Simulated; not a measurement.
Structures of equal composition on the (111)A surface of 3C silicon carbide (Si plane on top): (√3x√3)R30° B adatom at H3; (√3x√3)R30° B adatom at T4. The slabs share one bottom face, and each structure is named by its start. These are constructed structures in small cells; real faces may alloy, dewet or reconstruct in larger ones, and not all known structures of the face are among them. Slabs of about 10 Å with all that they carry, Fermi-Dirac smearing of 0.025 eV. Bottom of the slabs: H caps. Relaxed from the named starts with such symmetry as they have, on meshes of like density; energies extrapolated to zero smearing; no spin-orbit coupling, no U. Spin-polarised runs, if any, are marked in brackets, and their order is one that fits the cell; the others ran without spin. Where a second, spin-polarised start was run, the lower counts.

Host crystal: 3C silicon carbide, with a band gap (PBE, scalar-relativistic without spin-orbit coupling).

All values below come from r2SCAN, at the PBE geometry (plane waves to 500 eV, PAW).

Question: Put the candidates in order of energy per 1x1 cell, lowest first, for r2SCAN, at the PBE geometry.

Answer: (√3x√3)R30° B adatom at T4 (0.000 eV, gap 2.39 eV on the mesh), (√3x√3)R30° B adatom at H3 (0.652 eV, gap 1.24 eV on the mesh)
